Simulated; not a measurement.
**Short convergence ladders for CrB₄ (Immm, 5 atoms in the cell)**

```
CrB4
1.0
   -1.42058     2.35917     2.72173
    1.42058    -2.35917     2.72173
    1.42058     2.35917    -2.72173
Cr B
1 4
Direct
  0.00000   0.00000   0.00000
  0.53800   0.34213   0.19587
  0.46200   0.65787   0.80413
  0.14626   0.34213   0.80413
  0.85374   0.65787   0.19587
```

Base method: LDA (PW92), default PAW files made with PBE (plane waves).

Base settings: basis.ecutwfc = 420 eV; kpoints.mp_grid.grid = 10 10 10; hamiltonian.xc = lda; hamiltonian.pseudopotentials = {kind: paw} (the program's default PAW files); scf.occupations.method = gaussian; scf.occupations.width = 0.1 eV.

Core times come from one kind of shared machine, to one figure; runs under 30 s give none.

**Zone-centre phonons against the cutoff**

In this ladder: phonons.method = dfpt.

The mesh stays at the base's, so the ladder's end is converged at best in this setting alone.

Frequencies are those of the unrelaxed cell, without the LO-TO term of polar crystals.

Only quantities that move along the ladder and can be compared are tabulated.

```csv
basis.ecutwfc,highest zone-centre frequency (cm⁻¹),lowest optical frequency (cm⁻¹),core time / last (rough)
210 eV,1045.2,293.3,0.2
250 eV,967.9,341.2,0.3
295 eV,938.2,377.1,0.4
355 eV,941.3,386.5,0.5
420 eV,943.8,385.4,0.6
505 eV,943.9,385.1,0.8
630 eV,943.9,385.1,1
```

Coarsest basis.ecutwfc that holds the highest zone-centre frequency within 5 cm⁻¹ of the last step, with all finer ones: 355 eV; the step before is off by 5.7 cm⁻¹.

Coarsest basis.ecutwfc that holds the lowest optical frequency within 2 cm⁻¹ of the last step, with all finer ones: 355 eV; the step before is off by 8.1 cm⁻¹.

**Zone-centre phonons against the mesh**

In this ladder: phonons.method = dfpt.

Frequencies are those of the unrelaxed cell, without the LO-TO term of polar crystals.

Only quantities that move along the ladder and can be compared are tabulated.

| kpoints.mp_grid.grid | highest zone-centre frequency (cm⁻¹) | lowest optical frequency (cm⁻¹) | core time / last (rough) |
|---|---|---|---|
| 4 4 4 | 848.8 | 303.6 | – |
| 5 5 5 | 966.1 | 395.6 | – |
| 6 6 6 | 935.2 | 361.0 | 0.04 |
| 7 7 7 | 963.8 | 379.0 | 0.05 |
| 8 8 8 | 938.6 | 381.3 | 0.08 |
| 13 13 13 | 947.8 | 381.2 | 0.3 |
| 16 16 16 | 944.8 | 383.4 | 1 |

Coarsest kpoints.mp_grid.grid that holds the highest zone-centre frequency within 5 cm⁻¹: not settled: the last two steps still differ by 3.0 cm⁻¹, over half the tolerance, so the ladder does not show it.

Coarsest kpoints.mp_grid.grid that holds the lowest optical frequency within 10 cm⁻¹ of the last step, with all finer ones: 7 7 7, at about 0.05 of the last step's time; the step before is off by 22 cm⁻¹.

**The force threshold of a relaxation**

On CrB4 (Imm2, 5 atoms in the cell): one atom moved by 0.15 angstrom.

In this ladder: relax = atoms.

The mesh stays at the base's, so the ladder's end is converged at best in this setting alone.

Only quantities that move along the ladder and can be compared are tabulated.

| relax.f_tol | largest force left (eV/Å) | relaxation steps | core time / last (rough) |
|---|---|---|---|
| 0.2 eV/Å | 0.0547 | 4 | 0.6 |
| 0.1 eV/Å | 0.0525 | 4 | 0.6 |
| 0.05 eV/Å | 0.0512 | 4 | 0.6 |
| 0.03 eV/Å | 0.0069 | 5 | 0.7 |
| 0.02 eV/Å | 0.0091 | 5 | 0.7 |
| 0.01 eV/Å | 0.0002 | 6 | 0.9 |
| 0.005 eV/Å | 0.0002 | 6 | 0.9 |
| 0.002 eV/Å | 0.0003 | 7 | 1 |
| 0.001 eV/Å | 0.0003 | 7 | 1 |

Coarsest relax.f_tol that holds the largest force left within 0.005 eV/Å of the last step, with all finer ones: 0.01 eV/Å; the step before is off by 0.0088 eV/Å.

On the base run: the starting cell comes from a database of computed structures (which also holds hypothetical and non-ambient phases and stackings), without a prior relaxation at this level. Its lattice was rescaled by up to half a per cent. Spin polarisation is off. In the base run, with a pressure of about -7 GPa the cell is away from its equilibrium volume at this level.

Keys are those of the program.
